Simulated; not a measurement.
The reference is BN in the h-BN type structure (space group P6_3/mmc, No. 194; layered, stacked along the Cartesian z axis).

```
CELL_PARAMETERS angstrom
      2.50045     0.00000     0.00000
     -1.25023     2.16545     0.00000
      0.00000     0.00000     6.41121
ATOMIC_POSITIONS crystal
  B  0.33333 0.66667 0.25000
  B  0.66667 0.33333 0.75000
  N  0.33333 0.66667 0.75000
  N  0.66667 0.33333 0.25000
```

Cartesian axes are those of the cell as printed.

Calculations: unnamed code, PBEsol-D3(BJ), PAW, cutoff 420 eV, spin-orbit coupling left out.

Strains are applied to the cell and any free atomic positions relax.

One change was made to it. Results:

| quantity | base | after |
|---|---|---|
| band gap | 4.08 eV | 4.15 eV |
| energy relative to the base (free energy F) | 0 meV/atom | +45 meV/atom |
| smallest direct gap | 4.49 eV | 4.59 eV |
| pressure (mean of the normal stresses, compression positive) | 0.00 GPa | 23.37 GPa |

Task: Which of these changes matches the shifts?
A. tensor shear ε_yz = +2.04 %
B. uniaxial strain ε_xx = +0.98 %
C. uniaxial strain ε_yy = −5.47 %
D. isotropic strain −2.61 %

Result: D, isotropic strain −2.61 %. For comparison, the band gap in the other runs: tensor shear ε_yz = +2.04 % gives 4.07 eV; uniaxial strain ε_xx = +0.98 % gives 4.03 eV; uniaxial strain ε_yy = −5.47 % gives 4.02 eV.

Stability against distortions was not tested.
